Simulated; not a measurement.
Cost and result by functional for the surface energy of the (110) surface of rutile TiO2 in its 1x1 cell (cut with top plane O, bottom plane O), outermost plane spacing 1.28 Å in the ideal cut, in the program (plane waves, PAW). Single points on the PBE structure, on one kind of machine; costs are rough ratios of the slab run's core time (references not counted) to the cheapest single point. r2SCAN's cost holds its higher cutoff (500 against 420 eV). Differences are taken against HSE06 for comparison alone: no measured value is at hand, so the table doesn't rank accuracy. HSE06 ran on a coarser k-mesh, which lowers its cost and carries part of its shift.

Set-up: 24 atoms, O16Ti8, 12.4 Å thick at the start; mesh 9x4x1; 0.025 eV smearing; dipole correction on; all atoms relaxed; start symmetry kept, larger cells not searched; no spin, no spin-orbit, no U. These notes are the PBE run's.

| functional | relative cost | surface energy (J/m²) | less HSE06 (J/m²) |
|---|---|---|---|
| LDA | 1 | 0.80 | 0.29 |
| RPBE | 1 | 0.08 | -0.42 |
| PBEsol | 1 | 0.55 | 0.05 |
| r2SCAN | 2 | 0.63 | 0.13 |
| HSE06 | 9 | 0.50 | 0.00 |
| PBE (the relaxed run's value) | – | 0.33 | -0.17 |

The values span 0.72 J/m², while the single points' costs differ by a factor of roughly 9. Differences are of unrounded values.

The program is a quantum-chemistry and plane-wave code.
